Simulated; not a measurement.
A structure of MoTe2 on TiSe2 (TiSe2 octahedral (1T); MoTe2 trigonal-prismatic (1H); layers strained to one cell) off equilibrium:

```
CELL_PARAMETERS angstrom
      3.48297     0.00000     0.00000
     -1.74149     3.01634     0.00000
      0.00000     0.00000    27.82000
ATOMIC_POSITIONS crystal
  Se 0.66667 0.33333 0.32351
  Ti 0.00000 0.00000 0.37922
  Se 0.33333 0.66667 0.43494
  Te 0.00000 0.00000 0.54637
  Mo 0.33333 0.66667 0.61143
  Te 0.00000 0.00000 0.67649
```

The numbers are results of PBE (plane waves to 420 eV, PAW), not measurements. Spin–orbit coupling is left out; the runs are not spin-polarised. Its k-point mesh 15×15×1, Fermi–Dirac width 0.05 eV. A dipole correction is on.

**Question.** What forces act on the atoms (eV/Å, in the order given)?

**Answer.** 
| atom | Fx | Fy | Fz |
|---|---|---|---|
| Se1 | 0.000 | 0.000 | -0.285 |
| Ti2 | 0.000 | 0.000 | -0.041 |
| Se3 | 0.000 | 0.000 | 0.085 |
| Te4 | 0.000 | 0.000 | -0.200 |
| Mo5 | 0.000 | 0.000 | 0.081 |
| Te6 | 0.000 | 0.000 | 0.359 |
